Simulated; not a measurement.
Several settings converged on BaHfO3 (Pm-3m, 5 atoms in the cell)

```yaml
crystal:
  lattice:
    - [4.19085, 0.00000, 0.00000]
    - [0.00000, 4.19085, 0.00000]
    - [0.00000, 0.00000, 4.19085]
  atoms:
    - { symbol: Ba, position: [0.00000, 0.00000, 0.00000] }
    - { symbol: Hf, position: [0.50000, 0.50000, 0.50000] }
    - { symbol: O, position: [0.50000, 0.00000, 0.50000] }
    - { symbol: O, position: [0.00000, 0.50000, 0.50000] }
    - { symbol: O, position: [0.50000, 0.50000, 0.00000] }
```

Base method: LDA (PW92), default PAW files made with PBE (plane waves).

Base settings: basis.ecutwfc = 420 eV; kpoints.mp_grid.grid = 6 6 6; hamiltonian.xc = lda; hamiltonian.pseudopotentials = {kind: paw} (the program's default PAW files); scf.occupations.method = fermi_dirac; scf.occupations.width = 0.05 eV.

Core times come from one kind of shared machine, to one figure; runs under 30 s give none.

**Zone-centre phonons against the cutoff**

In this ladder: scf.occupations.method = fixed; scf.occupations.width = default; phonons.method = dfpt; phonons.dielectric = true; phonons.rigid_motions = translations.

The mesh stays at the base's, so the ladder's end is converged at best in this setting alone.

Frequencies are those of the unrelaxed cell, without the LO-TO term of polar crystals.

Only quantities that move along the ladder and can be compared are tabulated.

ε∞ and Born charges come from denser meshes that the program picks itself.

| basis.ecutwfc | highest zone-centre frequency (cm⁻¹) | lowest optical frequency (cm⁻¹) | largest Born charge (mean of the diagonal) (e) | mean ε∞ | core time / last (rough) |
|---|---|---|---|---|---|
| 210 eV | 489.8 | -57.8 | 6.007 | 4.761 | 0.4 |
| 250 eV | 527.0 | 90.5 | 5.973 | 4.744 | 0.4 |
| 295 eV | 478.0 | 87.0 | 5.854 | 4.747 | 0.4 |
| 420 eV | 480.0 | 81.8 | 5.862 | 4.749 | 0.6 |
| 630 eV | 481.0 | 82.2 | 5.862 | 4.750 | 1 |

Coarsest basis.ecutwfc that holds the largest Born charge (mean of the diagonal) within 0.01 e of the last step, with all finer ones: 295 eV, at about 0.4 of the last step's time; the step before is off by 0.11 e.

Coarsest basis.ecutwfc that holds the lowest optical frequency within 1 cm⁻¹ of the last step, with all finer ones: 420 eV; the step before is off by 4.8 cm⁻¹.

Coarsest basis.ecutwfc that holds the mean ε∞ within 0.01 of the last step, with all finer ones: 250 eV, at about 0.4 of the last step's time; the step before is off by 0.011.

**Zone-centre phonons against the mesh**

In this ladder: scf.occupations.method = fixed; scf.occupations.width = default; phonons.method = dfpt; phonons.dielectric = true; phonons.rigid_motions = translations.

Frequencies are those of the unrelaxed cell, without the LO-TO term of polar crystals.

Only quantities that move along the ladder and can be compared are tabulated.

| kpoints.mp_grid.grid | highest zone-centre frequency (cm⁻¹) | lowest optical frequency (cm⁻¹) | core time / last (rough) |
|---|---|---|---|
| 2 2 2 | 447.5 | 94.7 | 0.02 |
| 4 4 4 | 479.5 | 78.4 | 0.04 |
| 6 6 6 | 480.0 | 81.8 | – |
| 9 9 9 | 480.1 | 81.9 | 0.3 |
| 12 12 12 | 480.1 | 81.9 | 1 |

Coarsest kpoints.mp_grid.grid that holds the highest zone-centre frequency within 5 cm⁻¹ of the last step, with all finer ones: 4 4 4, at about 0.04 of the last step's time; the step before is off by 33 cm⁻¹.

Coarsest kpoints.mp_grid.grid that holds the lowest optical frequency within 2 cm⁻¹ of the last step, with all finer ones: 6 6 6; the step before is off by 3.5 cm⁻¹.

On the base run: the starting cell has typed, rounded lattice constants, without a prior relaxation at this level. Its lattice was rescaled by up to half a per cent. In the base run, with a pressure of about -8 GPa the cell is away from its equilibrium volume at this level.

Keys are those of the program.
